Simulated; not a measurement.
## The (111) surface of beta Ga2O3 in its 1x1 cell (cut with top plane 3 O, bottom plane 3 O), outermost plane spacing 0.07 Å in the ideal cut

The numbers are results of PBE (plane waves to 420 eV, PAW), not measurements.

Model: 50-atom slab, Ga20O30, 11.8 Å thick at the start, 4x4x1 mesh, Fermi-Dirac 0.025 eV, dipole correction, all atoms relaxed; symmetry of the start imposed; no spin, no spin-orbit, no U.

```
Quantity                                                                                     Result
-------------------------------------------------------------------  ------------------------------
surface energy (mean of both faces)                                                      1.21 J/m^2
surface energy before relaxation                                                          1.70 J/m²
ionisation potential (bulk valence edge below the top vacuum level)                         7.75 eV
electron affinity (the ionisation potential less the bulk band gap)                         5.74 eV
gap of the slab on its k-mesh                                                               1.16 eV
highest filled level below the top vacuum level                                             6.73 eV
energy released by relaxation                                                               2.55 eV
cost                                                                 around 40 core-minutes (rough)
```
